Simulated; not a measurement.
For TaSe2 (P6₃/mmc, No. 194; undistorted form, which takes a superstructure on cooling), PBE (plane waves, PAW) gives:

```
Quantity                          Result
------------------------------  --------
equilibrium lattice constant a   3.471 Å
lattice parameter c             14.313 Å
```

### Question
What does PBE-D3(BJ) (plane waves, PAW) give for the same quantities?

### Answer

- lattice constant a: 3.425 Å (drops by 1.3 %)
- lattice parameter c: 12.360 Å (falls by 14 %)

Changes are worked out from the printed values.

Unless a cell is named, each level is at its own relaxed cell (PBE 24.90, PBE-D3(BJ) 20.92 Å³/atom).

Levels without +SOC leave out spin–orbit coupling, which shifts energies and cells of such heavy elements.

The program's density-functional and Hartree–Fock values are scalar-relativistic unless marked +SOC, with PAW data made under PBE.
